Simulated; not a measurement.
Unnamed-code run on Lu (P-3m1, 2 atoms in the cell): self-consistent single point.

Method of the run: PBE (plane waves, PAW; the unnamed code).

The change in words: lattice scaled by 0.98; kpoints.mp_grid.grid: 11 11 6 → 10 10 6; scf.occupations.width: 0.0073 Ry → 0.0037 Ry. Reference geometry:
```yaml
crystal:
  lattice:
    - [1.74125, -3.01593, 0.00000]
    - [1.74125, 3.01593, 0.00000]
    - [0.00000, 0.00000, 5.52225]
  atoms:
    - { symbol: Lu, position: [0.33333, 0.66667, 0.25905] }
    - { symbol: Lu, position: [0.66667, 0.33333, 0.75000] }
```

Reference input (self-consistent single point, DFT, PBE, plane waves, default PAW files): basis.ecutwfc = 30.9 Ry; kpoints.mp_grid.grid = 11 11 6; hamiltonian.xc = pbe; hamiltonian.pseudopotentials = {kind: paw} (the program's default PAW files); scf.occupations.method = gaussian; scf.occupations.width = 0.0073 Ry. This run's input differs from it in these lines:

Unnamed-code input:
```diff
@@ -3,5 +3,5 @@
   lattice:
-    - [1.741250, -3.015933, 0.000000]
-    - [1.741250, 3.015933, 0.000000]
-    - [0.000000, 0.000000, 5.522250]
+    - [1.706425, -2.955614, 0.000000]
+    - [1.706425, 2.955614, 0.000000]
+    - [0.000000, 0.000000, 5.411805]
   atoms:
@@ -12,3 +12,3 @@
 kpoints:
-  mp_grid: { grid: [11, 11, 6] }
+  mp_grid: { grid: [10, 10, 6] }
 hamiltonian:
@@ -17,3 +17,3 @@
 scf:
-  occupations: { method: gaussian, width: 0.0073 Ry }
+  occupations: { method: gaussian, width: 0.0037 Ry }
 output:
```

Output (repeated stretches shortened):

```
SCF iter   1: F=—  HF=-29464.819441 eV  |F-HF|=—  |Δ(HF+E_count)|=         —  Δρ=2.48e-3  dr2=3.02e-3  ethr=1.77e-3  ⟨swp⟩=5.4  Hψ=9807  notcnv=0
all-band conjugate gradients solve this SCF's bands
preconditioner: auto → Kerker (q_TF=auto, 2.689 Å⁻¹)
SCF iter   2: F=—  HF=-29464.812727 eV  |F-HF|=—  |Δ(HF+E_count)|=   6.71e-3  Δρ=1.97e-3  dr2=2.12e-3  ethr=6.03e-6  ⟨swp⟩=3.1  Hψ=6134  notcnv=0  defer=55
   [... lines left out ...]
SCF iter   4: F=—  HF=-29464.811389 eV  |F-HF|=—  |Δ(HF+E_count)|=   1.40e-4  Δρ=5.65e-4  dr2=2.13e-4  ethr=1.54e-6  ⟨swp⟩=1.6  Hψ=2423  notcnv=0  defer=55
SCF iter   5: F=—  HF=-29464.811343 eV  |F-HF|=—  |Δ(HF+E_count)|=   4.60e-5  Δρ=1.26e-4  dr2=6.47e-6  ethr=4.26e-7  ⟨swp⟩=2.0  Hψ=3775  notcnv=0  defer=55
SCF iter   6: F=—  HF=-29464.811342 eV  |F-HF|=—  |Δ(HF+E_count)|=   3.45e-7  Δρ=3.33e-5  dr2=3.47e-7  ethr=1.29e-8  ⟨swp⟩=3.2  Hψ=5557  notcnv=0  defer=55
SCF iter   7: F=-29464.811342 eV  HF=-29464.811342 eV  |F-HF|=7.40e-8  |Δ(HF+E_count)|=   4.10e-7  Δρ=7.45e-6  dr2=2.06e-8  ethr=2.00e-10  ⟨swp⟩=12.9  Hψ=16351  notcnv=0
SCF 1 converged in 7 iterations: F = -29464.811342 eV  dr2 = 2.06e-8
Free energy (F): -29464.811342 eV
Internal energy: -29464.808040 eV  (E = F + TS)
E sigma→0 (E₀):  -29464.809691 eV
Entropy (-TS):   -0.003302 eV (-1.651 meV/atom)
Fermi energy:    14.740577 eV
--- Forces (eV/Å), atoms counted from 1 ---
  atom   1  Lu    -0.00000000    -0.00000000    -0.26976566
  atom   2  Lu     0.00000000     0.00000000     0.26976566
--- Stress (GPa, compression-positive) ---
        3.874729       0.000000       0.000000
        0.000000       3.874729      -0.000000
        0.000000      -0.000000       1.777727
  P = ⅓ Tr σ = 3.1757 GPa (31.757 kbar)
  The stress holds the Pulay correction. Without it, at fixed plane waves, as pw.x and ABINIT print it: P = 3.1305 GPa
```

The run converged in 7 iterations. Against the reference run the free energy goes up by 20.4 meV/atom, the pressure goes from 0.14 to 3.18 GPa and the largest force goes from 0.220 to 0.270 eV/Å.

The starting cell has typed, rounded lattice constants, without a prior relaxation at this level. Its lattice was rescaled by up to half a per cent. One atom was moved a little off its site on purpose. For this run, on top of that: lattice scaled by 0.98. With a pressure of about 3 GPa the cell is away from its equilibrium volume at this level. The unnamed code's pressure includes its estimate of the finite-basis (Pulay) stress.
